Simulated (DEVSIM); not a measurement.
Device: Schottky contact on n-type GaP, at 400 K.

```csv
layer (left to right),material,thickness (μm),Nd (cm⁻³),τn (s),τp (s)
1,GaP,8.30,1.1e15,8.9e-7,8.9e-7
```

Left contact: Schottky, work function 4.69 eV, emission velocity 9e6 cm/s. Right contact: ohmic. Voltage is applied to the left contact. Recombination: SRH at mid-gap, Auger. Mobility is μmin + (μ − μmin)/(1 + (N/Nref)^α).

This is a model device: material constants are rounded textbook-type values typed into the input, and sizes, dopings and lifetimes were drawn at random. Values at 300 K; Nc and Nv go as T^1.5, mobilities as T to minus their exponent, the gap by Varshni's rule with the affinity fixed.

```
parameter             GaP
----------------  -------
gap (eV)             2.26
affinity (eV)         3.8
permittivity         11.1
Nc (cm⁻³)          1.8e19
Nv (cm⁻³)          1.9e19
μn (cm²/Vs)           250
μp (cm²/Vs)           150
μn,min                 10
μp,min                 10
Nref,n             4.4e18
Nref,p               1e18
αn                    0.8
αp                   0.85
T exponent of μn      1.6
T exponent of μp     1.98
Cn (cm⁶/s)          1e-30
Cp (cm⁶/s)          1e-30
Varshni α (eV/K)  0.00058
Varshni β (K)         372
```

DEVSIM, 1D drift-diffusion, Boltzmann statistics, complete ionisation; no tunnelling, impact ionisation, image-force lowering or self-heating. Metal contacts follow the ideal Schottky-Mott rule: no Fermi-level pinning, no interface dipoles.

Tabulate band edges, carrier densities and field at 1.15 V on the left contact.

Energies count from the Fermi level of the right contact; mesh points crowd at the junctions.

```csv
x (μm),Ec (eV),Ev (eV),n (cm⁻³),p (cm⁻³),field (V/cm)
0.000,-0.260,-2.478,1.5e13,550,-2600
0.01359,-0.263,-2.481,5.3e13,490,-2400
0.03482,-0.268,-2.485,1.2e14,420,-2000
0.06799,-0.274,-2.491,2.3e14,350,-1500
0.1452,-0.282,-2.499,5.1e14,250,-580
0.2405,-0.283,-2.501,7.8e14,200,120
0.3894,-0.277,-2.495,1.0e15,180,590
0.7360,-0.252,-2.470,1.1e15,170,780
1.164,-0.218,-2.436,1.1e15,170,800
1.832,-0.165,-2.383,1.1e15,170,800
2.876,-0.082,-2.300,1.1e15,160,800
5.052,0.091,-2.127,1.1e15,160,800
6.230,0.185,-2.033,1.1e15,160,800
6.984,0.245,-1.973,1.1e15,160,800
7.565,0.291,-1.927,1.1e15,130,800
7.838,0.313,-1.905,1.1e15,110,800
8.013,0.327,-1.891,1.1e15,< 1e2,800
8.125,0.335,-1.882,1.1e15,< 1e2,800
8.216,0.343,-1.875,1.1e15,< 1e2,800
8.255,0.346,-1.872,1.1e15,< 1e2,800
8.280,0.348,-1.870,1.1e15,< 1e2,800
8.300,0.349,-1.868,1.1e15,< 1e2,800
```
